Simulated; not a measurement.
# K2S: strain along the normal

K2S (antifluorite, Fm-3m, 32.900 Å³/atom at rest) under an equal strain ε in the (001) plane with the normal axis free, as in a coherent film. PBEsol in a plane-wave DFT program (PAW, default set), 420 eV, 8×8×8 Γ-centred mesh, Fermi-Dirac smearing 0.05 eV; ions are relaxed within the symmetry of each cell.

Here s stands for strain and y for normal strain.

```
strain (%)  normal strain (%)
----------  -----------------
-3.00                       ?
-1.50                    1.04
-1.00                    0.69
-0.50                    0.35
0.00                     0.00
0.50                    -0.31
1.00                    -0.63
1.50                    -0.95
```

Task: Using a straight line, estimate the missing y at s = -3.00 from the other rows, showing the fit.

Result: Means: s 0, y 0.027. About the means, the sum of products is -4.6350 and the sum of squares of s is 7.0000; the slope is their ratio. Least squares gives y = 0.027 - 0.6621·s. Residuals (row less fit): 0.020, 0.001, -0.008, -0.027, -0.006, 0.005, 0.016; standard error 0.017 (degrees of freedom: 5). The slope, -0.66 ± 0.01, is the elastic response of the normal axis, −2C12/C11 for this plane. At the withheld row, y = 0.027 - 0.6621 × (-3.0) = 2.013%. The calculation gives 2.11%, 0.097% above the prediction (3.2 % of the range of y in the table). The row lies outside the fitted rows, so this is an extrapolation. From the scatter of the fitted rows alone, a prediction at this place has a standard error of 0.027%, so the miss is 3.6 times that.

One order more, fitted to all 13 runs of the series, follows the strained ones closely, with the unstrained row slightly below the curve, so the miss is mostly the next term of a smooth law. Rows are the converged runs of the series near zero and its far end; series whose fitted rows scatter by over a few per cent of the range, as at a crossing or softening among them, aren't shown in this form. Most that stay on the fit to the last digits aren't either.
